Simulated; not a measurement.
Input and output of a self-consistent single point for SrAlGeH (P1, 4 atoms in the cell) (unnamed code).

Method: HSE06, default PAW files made with PBE (plane waves; the unnamed code).

```yaml
crystal:
  lattice:
    - [4.26579, 0.00000, 0.00000]
    - [-2.13289, 3.69428, 0.00000]
    - [0.00000, 0.00000, 4.96727]
  atoms:
    - { symbol: Sr, position: [0.33815, 0.66924, 0.00862] }
    - { symbol: Al, position: [0.99087, 0.99673, 0.45531] }
    - { symbol: Ge, position: [0.67368, 0.33365, 0.55866] }
    - { symbol: H, position: [0.99730, 0.00038, 0.10660] }
```

Reference input (self-consistent single point, DFT, HSE06, plane waves, default PAW files made with PBE): basis.ecutwfc = 420 eV; kpoints.mp_grid.grid = 5 5 4; hamiltonian.xc = hse06; hamiltonian.pseudopotentials = {kind: paw} (the program's default PAW files); scf.occupations.method = fixed. This run's input differs from it in these lines:

Unnamed-code input:
```diff
@@ -13,3 +13,3 @@
 kpoints:
-  mp_grid: { grid: [5, 5, 4] }
+  mp_grid: { grid: [4, 4, 3] }
 hamiltonian:
```

Output, abridged:

```
   [... inner SCF lines left out ...]
SCF 1 stopped early in 4 iterations: F = -8394.509785 eV  dr2 = 2.53e-6
Functional: x = pbe(κ = 0.804, μ = 0.2195149727645171) + 0.25 (exact − pbe) at short range (hse, ω = 0.20786987370883472 Å⁻¹), c = pbe(β = 0.06672455060314922); HSE06 as pw.x's `hse` composes it (authors' and Libxc's form: `xc: wpbeh`)
Exchange kernel: α = 0.2500, screened, ω = 0.2079 Å⁻¹, Wigner–Seitz truncation, v(0) = 1033.5400 eV·Å³, q-mesh 4×4×3, nearest image of the exchange supercell L = 14.90 Å, pair-density grid 18×18×24, without the augmentation charges, whose exchange [...]
SCF 2 stopped early in 7 iterations: F = -8398.549111 eV  dr2 = 5.92e-7
hybrid outer 1: dexx = +9.237e-3 eV, tail = 1.96e-5 eV
Exchange kernel: α = 0.2500, screened, ω = 0.2079 Å⁻¹, Wigner–Seitz truncation, v(0) = 1033.5400 eV·Å³, q-mesh 4×4×3, nearest image of the exchange supercell L = 14.90 Å, pair-density grid 18×18×24, without the augmentation charges, whose exchange [...]
SCF 3 converged in 5 iterations: F = -8398.549344 eV  dr2 = 1.11e-9
hybrid outer 2: dexx = +7.289e-7 eV, tail = 1.08e-8 eV, Δε = 3.37e-3 eV (about 9.24e-5 eV left of the loop's levels), ΔF = 8.15e-4 eV/Å (tail 2.64e-4)
hybrid SCF converged: 2 outer / 12 inner (+4 warm-up), last move |dexx| = 7.29e-7 eV, tail = 1.08e-8 eV
Stability not checked (fock_operator)
Free energy (F): -8398.549344 eV
Frozen-core exchange: fock
Internal energy: -8398.549344 eV  (E = F + TS)
E sigma→0 (E₀):  -8398.549344 eV
Fermi energy:    7.114128 eV
--- Forces (eV/Å), atoms counted from 1 ---
  atom   1  Sr    -0.08675253    -0.04800952    -0.13968246
  atom   2  Al     0.53519897     0.11053301     0.14056299
  atom   3  Ge    -0.50184763    -0.06467734     0.00946793
  atom   4  H      0.05340161     0.00215335    -0.01047185
--- Stress (GPa, compression-positive) ---
       -0.583292      -0.351048      -0.310780
       -0.351046      -0.637616      -0.003089
       -0.310780      -0.003092      -0.448757
  P = ⅓ Tr σ = -0.5566 GPa (-5.566 kbar)
  The stress holds the Pulay correction. Without it, at fixed plane waves, as pw.x and ABINIT print it: P = -0.5998 GPa
```

The run converged, with 16 iterations in all over 3 SCF loops. Against the reference run the free energy goes up by 11.7 meV/atom, the pressure hardly changes (-0.55 to -0.56 GPa), the largest force goes from 0.554 to 0.564 eV/Å and the gap on the mesh goes from 1.224 to 1.311 eV.

The starting cell comes from a database of computed structures (which also holds hypothetical and non-ambient phases and stackings), without a prior relaxation at this level. Its atoms were displaced at random from the sites of space group no. 156. The unnamed code's pressure includes its estimate of the finite-basis (Pulay) stress. Another mesh or the band path of this cell gives a smaller gap, so this value is not converged in the mesh.

Cost on one core of a shared machine: roughly 2 min.
